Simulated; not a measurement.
Step 1 of the relaxation of Mg vacancy in MgB2 (P6/mmm), charge 0: positions (Å) and forces (eV/Å). Computed with PBE, PAW (plane waves to 420 eV). 4×4×4 shifted k-points, no spin polarisation. The relaxation began from host sites. No random moves were made, so the site's symmetry is held.

```
107
Lattice="9.2264 0.0000 0.0000 0.0000 10.6538 0.0000 0.0000 0.0000 10.5707" Properties=species:S:1:pos:R:3:forces:R:3 pbc="T T T"
Mg     1.5377     2.6634     0.0000   -0.1820   -0.3223    0.0000
B      0.0000     1.7756     1.7618    0.0000   -0.1775    0.0870
B      0.0000     3.5513     1.7618    0.0000   -0.0307    0.0184
B      1.5377     0.8878     1.7618   -0.1392   -0.0865    0.1077
B      1.5377     4.4391     1.7618    0.0247   -0.0401   -0.0195
Mg     0.0000     0.0000     3.5236    0.0000    0.0000   -0.2477
Mg     1.5377     2.6634     3.5236    0.0023   -0.0041   -0.0074
B      0.0000     1.7756     5.2854    0.0000    0.0077    0.0000
B      0.0000     3.5513     5.2854    0.0000   -0.0018    0.0000
B      1.5377     0.8878     5.2854    0.0026    0.0016    0.0000
B      1.5377     4.4391     5.2854   -0.0292    0.0156    0.0000
Mg     0.0000     0.0000     7.0472    0.0000    0.0000    0.2477
Mg     1.5377     2.6634     7.0472    0.0023   -0.0041    0.0074
B      0.0000     1.7756     8.8089    0.0000   -0.1775   -0.0870
B      0.0000     3.5513     8.8089    0.0000   -0.0307   -0.0184
B      1.5377     0.8878     8.8089   -0.1392   -0.0865   -0.1077
B      1.5377     4.4391     8.8089    0.0247   -0.0401    0.0195
Mg     0.0000     5.3269     0.0000    0.0000    0.0000    0.0000
Mg     1.5377     7.9903     0.0000   -0.1820    0.3223    0.0000
B      0.0000     7.1025     1.7618    0.0000    0.0307    0.0184
B      0.0000     8.8781     1.7618    0.0000    0.1775    0.0870
B      1.5377     6.2147     1.7618    0.0247    0.0401   -0.0195
B      1.5377     9.7659     1.7618   -0.1392    0.0865    0.1077
Mg     0.0000     5.3269     3.5236    0.0000    0.0000    0.0184
Mg     1.5377     7.9903     3.5236    0.0023    0.0041   -0.0074
B      0.0000     7.1025     5.2854    0.0000    0.0018    0.0000
B      0.0000     8.8781     5.2854    0.0000   -0.0077    0.0000
B      1.5377     6.2147     5.2854   -0.0292   -0.0156    0.0000
B      1.5377     9.7659     5.2854    0.0026   -0.0016    0.0000
Mg     0.0000     5.3269     7.0472    0.0000    0.0000   -0.0184
Mg     1.5377     7.9903     7.0472    0.0023    0.0041    0.0074
B      0.0000     7.1025     8.8089    0.0000    0.0307   -0.0184
B      0.0000     8.8781     8.8089    0.0000    0.1775   -0.0870
B      1.5377     6.2147     8.8089    0.0247    0.0401    0.0195
B      1.5377     9.7659     8.8089   -0.1392    0.0865   -0.1077
Mg     3.0755     0.0000     0.0000   -0.3684    0.0000    0.0000
Mg     4.6132     2.6634     0.0000    0.0000    0.0127    0.0000
B      3.0755     1.7756     1.7618   -0.0711   -0.0383    0.0102
B      3.0755     3.5513     1.7618    0.0098    0.0715   -0.0187
B      4.6132     0.8878     1.7618    0.0000   -0.0346   -0.0309
B      4.6132     4.4391     1.7618    0.0000   -0.0469    0.0113
Mg     3.0755     0.0000     3.5236   -0.0015    0.0000   -0.0077
Mg     4.6132     2.6634     3.5236    0.0000    0.0061    0.0221
B      3.0755     1.7756     5.2854    0.0056    0.0139    0.0000
B      3.0755     3.5513     5.2854    0.0146   -0.0387    0.0000
B      4.6132     0.8878     5.2854    0.0000    0.0481    0.0000
B      4.6132     4.4391     5.2854    0.0000    0.0275    0.0000
Mg     3.0755     0.0000     7.0472   -0.0015    0.0000    0.0077
Mg     4.6132     2.6634     7.0472    0.0000    0.0061   -0.0221
B      3.0755     1.7756     8.8089   -0.0711   -0.0383   -0.0102
B      3.0755     3.5513     8.8089    0.0098    0.0715    0.0187
B      4.6132     0.8878     8.8089    0.0000   -0.0346    0.0309
B      4.6132     4.4391     8.8089    0.0000   -0.0469   -0.0113
Mg     3.0755     5.3269     0.0000    0.0001    0.0000    0.0000
Mg     4.6132     7.9903     0.0000    0.0000   -0.0127    0.0000
B      3.0755     7.1025     1.7618    0.0098   -0.0715   -0.0187
B      3.0755     8.8781     1.7618   -0.0711    0.0383    0.0102
B      4.6132     6.2147     1.7618    0.0000    0.0469    0.0113
B      4.6132     9.7659     1.7618    0.0000    0.0346   -0.0309
Mg     3.0755     5.3269     3.5236    0.0106    0.0000    0.0066
Mg     4.6132     7.9903     3.5236    0.0000   -0.0061    0.0221
B      3.0755     7.1025     5.2854    0.0146    0.0387    0.0000
B      3.0755     8.8781     5.2854    0.0056   -0.0139    0.0000
B      4.6132     6.2147     5.2854    0.0000   -0.0275    0.0000
B      4.6132     9.7659     5.2854    0.0000   -0.0481    0.0000
Mg     3.0755     5.3269     7.0472    0.0106    0.0000   -0.0066
Mg     4.6132     7.9903     7.0472    0.0000   -0.0061   -0.0221
B      3.0755     7.1025     8.8089    0.0098   -0.0715    0.0187
B      3.0755     8.8781     8.8089   -0.0711    0.0383   -0.0102
B      4.6132     6.2147     8.8089    0.0000    0.0469   -0.0113
B      4.6132     9.7659     8.8089    0.0000    0.0346    0.0309
Mg     6.1509     0.0000     0.0000    0.3684    0.0000    0.0000
Mg     7.6887     2.6634     0.0000    0.1820   -0.3223    0.0000
B      6.1509     1.7756     1.7618    0.0711   -0.0383    0.0102
B      6.1509     3.5513     1.7618   -0.0098    0.0715   -0.0187
B      7.6887     0.8878     1.7618    0.1392   -0.0865    0.1077
B      7.6887     4.4391     1.7618   -0.0247   -0.0401   -0.0195
Mg     6.1509     0.0000     3.5236    0.0015    0.0000   -0.0077
Mg     7.6887     2.6634     3.5236   -0.0023   -0.0041   -0.0074
B      6.1509     1.7756     5.2854   -0.0056    0.0139    0.0000
B      6.1509     3.5513     5.2854   -0.0146   -0.0387    0.0000
B      7.6887     0.8878     5.2854   -0.0026    0.0016    0.0000
B      7.6887     4.4391     5.2854    0.0292    0.0156    0.0000
Mg     6.1509     0.0000     7.0472    0.0015    0.0000    0.0077
Mg     7.6887     2.6634     7.0472   -0.0023   -0.0041    0.0074
B      6.1509     1.7756     8.8089    0.0711   -0.0383   -0.0102
B      6.1509     3.5513     8.8089   -0.0098    0.0715    0.0187
B      7.6887     0.8878     8.8089    0.1392   -0.0865   -0.1077
B      7.6887     4.4391     8.8089   -0.0247   -0.0401    0.0195
Mg     6.1509     5.3269     0.0000   -0.0001    0.0000    0.0000
Mg     7.6887     7.9903     0.0000    0.1820    0.3223    0.0000
B      6.1509     7.1025     1.7618   -0.0098   -0.0715   -0.0187
B      6.1509     8.8781     1.7618    0.0711    0.0383    0.0102
B      7.6887     6.2147     1.7618   -0.0247    0.0401   -0.0195
B      7.6887     9.7659     1.7618    0.1392    0.0865    0.1077
Mg     6.1509     5.3269     3.5236   -0.0106    0.0000    0.0066
Mg     7.6887     7.9903     3.5236   -0.0023    0.0041   -0.0074
B      6.1509     7.1025     5.2854   -0.0146    0.0387    0.0000
B      6.1509     8.8781     5.2854   -0.0056   -0.0139    0.0000
B      7.6887     6.2147     5.2854    0.0292   -0.0156    0.0000
B      7.6887     9.7659     5.2854   -0.0026   -0.0016    0.0000
Mg     6.1509     5.3269     7.0472   -0.0106    0.0000   -0.0066
Mg     7.6887     7.9903     7.0472   -0.0023    0.0041    0.0074
B      6.1509     7.1025     8.8089   -0.0098   -0.0715    0.0187
B      6.1509     8.8781     8.8089    0.0711    0.0383   -0.0102
B      7.6887     6.2147     8.8089   -0.0247    0.0401    0.0195
B      7.6887     9.7659     8.8089    0.1392    0.0865   -0.1077
```

The cell's energy here lies 0.12 eV above the relaxed end, reached after 5 steps.
